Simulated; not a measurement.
# How far PBE-D3(BJ) and PBEsol-D3(BJ) part for SnS, one layer a cell, next layer not shifted, start Pmn2_1

Take SnS in the GeS type structure (space group Pnma, No. 62; a = 11.155 Å, b = 4.000 Å, c = 4.261 Å) as the base.

(Cell as relaxed with PBE-D3(BJ).)

Levels (PAW, earlier PAW set): PBE-D3(BJ) (420 eV, without spin-orbit coupling); PBEsol-D3(BJ) (420 eV, no spin-orbit coupling).

Each level relaxes its own structure.

```json
[
 {"base": "volume per atom", "PBE-D3(BJ)": "23.77 Å³", "PBEsol-D3(BJ)": "22.17 Å³"},
 {"base": "band gap", "PBE-D3(BJ)": "0.70 eV", "PBEsol-D3(BJ)": "0.30 eV"}
]
```

Now apply this change: the layers are restacked (one layer a cell, next layer not shifted, start Pmn2_1; a/√3 is a third of the long diagonal of a hexagonal layer's cell, and shifts in brackets are in units of the in-plane vectors) and relaxed. The layers do not survive the relaxation: PBE-D3(BJ) ends in a slightly distorted rock salt structure (Pmn2_1), PBEsol-D3(BJ) in rock salt itself (Fm-3m).

```tsv
quantity	PBE-D3(BJ)	PBEsol-D3(BJ)
energy relative to the base (σ→0)	+44 meV/atom	[?]
shortest interatomic distance	2.849 Å	[?]
```

**Question.** What does PBEsol-D3(BJ) give?

**Answer.** 
- energy relative to the base (σ→0), PBEsol-D3(BJ): +50 meV/atom
- shortest interatomic distance, PBEsol-D3(BJ): 2.838 Å

PBE-D3(BJ)'s energy relative to the base lies 5 meV/atom below PBEsol-D3(BJ)'s; PBE-D3(BJ)'s shortest interatomic distance lies 0.0103 Å above PBEsol-D3(BJ)'s (0.4 %). Neither level is exact; PBEsol-D3(BJ) is the comparison here, not a measurement.

Stability against distortions was not tested. The D3 term's C6 switches between coordination references near this geometry, which can add small steps to energies.
